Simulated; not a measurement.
ZnO in the wurtzite type, held in plane at the (0001) lattices named and relaxed along the normal at PBE; compressive side, up to about zero strain. Left out are strains over 5 %, unequal in-plane strains and gaps under 0.1 eV.

Values marked by level come from PBE (plane waves to 420 eV, PAW); HSE06 (plane waves to 420 eV, PAW). Geometries and values that name no level are of the first. No spin–orbit coupling; PBE gaps are too small against experiment. HSE06 ran on meshes of its own (9×9×4); its edges and gaps are taken over the mesh and over extra points off it, mostly where PBE has its edges.

```tsv
in-plane lattice of	in-plane strain (%)	HSE06 gap (eV)
GaN -3 %	-4.810	2.34
GaN -2 %	-3.830	2.37
ZnO -3 %	-3.000	2.39
GaN -1 %	-2.850	2.40
ZnO -2 %	-2.000	2.41
GaN	-1.870	2.41
GaN +1 %	-0.8900	2.42
GaN +2 %	0.09000	2.42
```

Task: Does y = a + b x describe these rows, with x the second column and y the third?

Result: Only roughly. The gap shrinks smoothly under compression, by 0.08 eV in all, but the rows bend: it changes from 2.34 to 2.37 eV between the two most compressed rows and stays at 2.42 eV between the two least strained ones. A straight line gives a mean slope and misses this curvature.
